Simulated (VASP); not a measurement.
## MgO: band gap against strain

MgO (rock salt, Fm-3m, 9.327 Å³/atom and stress up to 0.24 GPa in the unstrained cell, whose lattice constant was set rather than relaxed, cube axes along x, y and z) under an engineering shear γ in the xy plane. PBEsol in VASP (plane waves, PAW), 600 eV, 12×12×12 Γ-centred mesh, Gaussian smearing 0.05 eV; ions are relaxed, or left where forces stay under 0.02 eV/Å, within the symmetry of each cell. Gaps are the smallest on the run's k-mesh, which can miss an edge that lies off it, without spin-orbit coupling; in all rows the valence edge lies at Γ and the conduction edge at Γ.

Here s stands for strain and Eg for gap.

```
strain (%)  gap (eV)
----------  --------
0.00           4.650
0.50           4.631
1.00           4.611
1.50           4.590
3.00               ?
```

The 4 complete rows are fitted with a straight line, Eg against s. Means: s 0.75000, Eg 4.6205. About the means, the sum of products is -0.050000 and the sum of squares of s is 1.2500; the slope is their ratio. Least squares gives Eg = 4.6505 - 0.04000·s. Residuals (row less fit): -0.0005, 0.0005, 0.0005, -0.0005; standard error 0.0007 (degrees of freedom: 2). Over these rows the gap moves by -4.00 ± 0.06 eV per unit strain.

Question: What does the fit predict for Eg at s = 3.00, and how far is the calculated value from it?

Answer: Eg = 4.6505 - 0.04000 × 3.0 = 4.5305 eV. The calculation gives 4.525 eV, 0.0055 eV below the prediction (4.4 % of the range of Eg in the table). The row lies outside the fitted rows, so this is an extrapolation. From the scatter of the fitted rows alone, a prediction at this place has a standard error of 0.0016 eV, so the miss is 3.4 times that.

A polynomial of degree 2 through the 6 other runs of the series gives 4.524 there, so most of the miss is curvature that the fit leaves out. Rows are the converged runs of the series near zero and its far end, less any whose ions stayed unrelaxed beside relaxed ones; series whose fitted rows scatter by over a few per cent of the range, as at a crossing or softening among them, aren't shown in this form. Most that stay on the fit to the last digits aren't either.
